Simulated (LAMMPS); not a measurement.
System: a free wire of Si (diamond structure), 30 Å across, axis along [110] of the conventional cell, 1048 atoms, heated at 2.5e+12 K/s.

Level of theory: classical MD, pair style meam/spline, file Si_1.meam.spline, run in LAMMPS.

Q: Give the largest step of potential energy beyond the harmonic rise between neighbouring temperatures 51 K apart, and the melting temperature on heating as this potential yields it.

A: largest step of potential energy beyond the harmonic rise: 0.092 eV/atom (only part of the energy of melting, which spreads over two temperature steps here); melting temperature on heating: about 1440 K (steps of 51 K).
